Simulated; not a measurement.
Reference: BeSe (F-43m), r2SCAN with spin-orbit coupling, rigid bands (plane waves, PAW); axes and stresses refer to this cell.

```yaml
crystal:
  lattice:
    - [0.00000, 2.58108, 2.58108]
    - [2.58108, 0.00000, 2.58108]
    - [2.58108, 2.58108, 0.00000]
  atoms:
    - { symbol: Be, position: [0.00000, 0.00000, 0.00000] }
    - { symbol: Se, position: [0.25000, 0.25000, 0.25000] }
```

The hole conductivity mass is 0.59 mₑ. The Seebeck coefficient, p-type 1e19 cm⁻³ is 295 μV/K and the band gap comes out as 2.98 eV.

Problem. Change: uniaxial stress along [110] of -1 GPa (compression positive). What happens to hole conductivity mass, Seebeck coefficient, p-type 1e19 cm⁻³, band gap?

Solution. hole conductivity mass moves little, to 0.60 mₑ; Seebeck coefficient, p-type 1e19 cm⁻³ moves little, to 288 μV/K; band gap moves little, to 2.94 eV.

Problem. Change: uniaxial stress along [110] of -2 GPa (compression positive). What happens to hole conductivity mass, Seebeck coefficient, p-type 1e19 cm⁻³, band gap?

Solution. hole conductivity mass moves little, to 0.58 mₑ; Seebeck coefficient, p-type 1e19 cm⁻³ decreases to 267 μV/K; band gap moves little, to 2.90 eV.

Problem. Change: uniaxial stress along [110] of 1 GPa (compression positive). What happens to hole conductivity mass, Seebeck coefficient, p-type 1e19 cm⁻³, band gap?

Solution. hole conductivity mass moves little, to 0.58 mₑ; Seebeck coefficient, p-type 1e19 cm⁻³ decreases to 285 μV/K; band gap moves little, to 2.94 eV.

Problem. Change: uniaxial stress along [110] of 2 GPa (compression positive). What happens to hole conductivity mass, Seebeck coefficient, p-type 1e19 cm⁻³, band gap?

Solution. hole conductivity mass falls to 0.51 mₑ; Seebeck coefficient, p-type 1e19 cm⁻³ falls to 257 μV/K; band gap shrinks to 2.89 eV.

Problem. Change: uniaxial stress along [111] of -1 GPa (compression positive). What happens to hole conductivity mass, Seebeck coefficient, p-type 1e19 cm⁻³, band gap?

Solution. hole conductivity mass moves little, to 0.59 mₑ; Seebeck coefficient, p-type 1e19 cm⁻³ moves little, to 288 μV/K; band gap moves little, to 2.98 eV.

Masses are for dilute carriers at 300 K, harmonic means over directions unless an axis is named. Seebeck coefficients are for the stated density at 300 K, with one relaxation time for all states and whether or not that doping can be reached. Stresses and pressures are the targets of the relaxation.  The structure type is held under load, also where the real crystal would transform.
